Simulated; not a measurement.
The starting structures come from a database of crystals and need not be the phases stable at ambient conditions.

Given:

```
HfO2
1.0
    4.81353     0.00000     0.00000
    0.00000     4.81353     0.00000
    0.00000     0.00000     3.20542
Hf O
2 4
Direct
  0.00000   0.00000   0.00000
  0.50000   0.50000   0.50000
  0.80504   0.19496   0.50000
  0.19496   0.80504   0.50000
  0.30504   0.30504   0.00000
  0.69496   0.69496   0.00000
```

Space group of this cell: P4_2/mnm, rutile. The cell is taken as given; by r2SCAN its mean pressure is 3.6 GPa.

The numbers are results of r2SCAN (plane waves, PAW), not measurements.

The current runs along the normal of the first two printed vectors; no spin-orbit coupling. Scaled by the factor s: the length along the current (ions clamped). Meshes 6×6×10 and 6×6 across the current in all rows.

```json
[
 {"s": "0.97", "mean pressure (GPa)": "13.3", "band gap (eV)": "4.70"},
 {"s": "1.00", "mean pressure (GPa)": "3.6", "band gap (eV)": "4.59"},
 {"s": "1.03", "mean pressure (GPa)": "-4.4", "band gap (eV)": "?"}
]
```

Take the slope of the band gap against ln s from the two given rows, extrapolate to s = 1.03, and say what the run there gives.

Slope = (4.70 − 4.59) / ln 0.97 = -3.61 eV. The line gives 4.59 + (-3.61) × ln 1.03 = 4.48 eV. The run gives 4.47 eV, 0.01 eV under the line, which is no more than the rounding of the gaps: the gap is close to linear in ln s here.
